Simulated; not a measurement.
**ZrO2, carrier doping**

Take ZrO2 (space group P4_2/nmc, No. 137; a = 3.584 Å, c = 5.177 Å) as the base.

Carriers are added at fixed cell with a uniform background, and the atoms are relaxed. At 2.0×10^22 cm⁻³, of electrons or holes, the oxygen atoms move to the undistorted fluorite-like positions (space group I4/mmm), so those two rows belong to another structure than the rest. The Fermi–Dirac width is that of 300 K.

All numbers come from PBEsol, without spin polarisation or SOC.

Notes on the quantities. Fermi level from band edge: Fermi level relative to the doped band's edge (positive inside the band; to 0.05 eV).

```
change                    gap between the host's bands                   gap character  Fermi level from band edge
------------------------  ----------------------------  ------------------------------  --------------------------
undoped                                        4.00 eV  indirect, M–Γ (56 % along) → Γ                           –
electrons 2.0×10^21 cm⁻³                       4.05 eV  indirect, M–Γ (56 % along) → Γ                    +0.40 eV
electrons 3.0×10^21 cm⁻³                       4.07 eV  indirect, M–Γ (56 % along) → Γ                    +0.45 eV
electrons 5.0×10^21 cm⁻³                    (withheld)  indirect, M–Γ (56 % along) → Γ                  (withheld)
electrons 2.0×10^22 cm⁻³                       3.39 eV                               –                    +0.65 eV
holes 2.0×10^21 cm⁻³                           4.07 eV  indirect, M–Γ (56 % along) → Γ                    +0.05 eV
holes 3.0×10^21 cm⁻³                           4.10 eV                 indirect, A → Γ                    +0.05 eV
holes 5.0×10^21 cm⁻³                           4.09 eV                 indirect, A → Γ                    +0.15 eV
holes 2.0×10^22 cm⁻³                           3.83 eV                 indirect, M → Γ                    +0.60 eV
```

**Question.** Fill in the withheld entries from the trend.

**Answer.** 
- electrons 5.0×10^21 cm⁻³, gap between the host's bands: 4.11 eV
- electrons 5.0×10^21 cm⁻³, Fermi level from band edge: +0.50 eV

Carriers are added with a uniform compensating background; total energy and stress of such cells depend on the potential's zero and are not compared; many-body gap narrowing is missing at this level. Whether these cells are dynamically stable was not tested. This is not the structure that ZrO2 has at room temperature and ambient pressure. k-point labels follow each cell's own Brillouin zone.
